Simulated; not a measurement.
## A computed series for La: response to strain

The parent structure is La (space group P6_3/mmc, No. 194; a = 3.769 Å, c = 12.114 Å; relaxed with 0.1 eV smearing). Axes: x lies along a and z along c of the hexagonal cell.

Strains are applied to the cell and any free atomic positions relax; under biaxial strain the out-of-plane vector relaxes too; under stress the whole cell relaxes.

Calculations: PBE, no SOC.

Notes on the quantities. pressure: mean of the normal stresses, compression positive; energy relative to the base: free energy F.

| change | pressure | energy relative to the base | volume per atom |
|---|---|---|---|
| base | 0.0 GPa | 0 meV/atom | 37.27 Å³ |
| biaxial strain −2.46 %, plane normal [001], relaxed out of plane | 1.1 GPa | – | (withheld) |
| biaxial strain +0.46 %, plane normal [001], relaxed out of plane | -0.2 GPa | – | 37.54 Å³ |
| isotropic strain −0.59 % | 0.5 GPa | (withheld) | 36.61 Å³ |
| uniaxial strain ε_xx = +0.31 % | -0.1 GPa | +0.1 meV/atom | 37.38 Å³ |
| uniaxial strain ε_yy = +0.52 % | -0.1 GPa | +0.2 meV/atom | 37.46 Å³ |
| uniaxial strain ε_yy = +0.95 % | -0.2 GPa | (withheld) | 37.62 Å³ |
| uniaxial strain ε_yy = +2.94 % | -0.7 GPa | +4.6 meV/atom | 38.36 Å³ |
| tensor shear ε_yz = +0.59 % | 0.0 GPa | +0.2 meV/atom | 37.26 Å³ |
| uniaxial stress, 8 GPa compression along z | – | +117 meV/atom | (withheld) |

### Question
Complete the table.

### Answer

- biaxial strain −2.46 %, plane normal [001], relaxed out of plane, volume per atom: 35.79 Å³
- isotropic strain −0.59 %, energy relative to the base: +0.9 meV/atom
- uniaxial strain ε_yy = +0.95 %, energy relative to the base: +0.5 meV/atom
- uniaxial stress, 8 GPa compression along z, volume per atom: 34.56 Å³

Beyond what the load breaks, stability against distortions was not tested.
